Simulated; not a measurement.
Start from SnO (space group P4/nmm, No. 129; a = 3.837 Å, c = 4.759 Å; layered, stacked along the Cartesian z axis). Axes: x, y, z lie along a, b, c of the conventional cell.

Method: PBE-D3(BJ) (plane waves to 420 eV, PAW, no spin-orbit coupling).

Strains are applied to the cell and any free atomic positions relax.

One change was made to it. Results:

| quantity | base | after |
|---|---|---|
| largest internal atomic displacement | – | 0.012 Å |
| energy relative to the base (free energy F) | 0 meV/atom | +0.3 meV/atom |
| band gap | zero | zero |

Question: Which of these changes matches the shifts?
A. tensor shear ε_xz = +1.67 %
B. tensor shear ε_xz = +0.67 %
C. tensor shear ε_xz = +2.00 %

Answer: B, tensor shear ε_xz = +0.67 %. For comparison, the energy relative to the base in the other runs: tensor shear ε_xz = +2.00 % gives +2.5 meV/atom; tensor shear ε_xz = +1.67 % gives +1.8 meV/atom.

Stability against distortions was not tested. The final runs are not spin-polarised. Gaps under 0.05 eV, about the width of the smearing, are given as zero. The zero or small gap of SnO can change with the level of theory.

The program is a first-principles code.
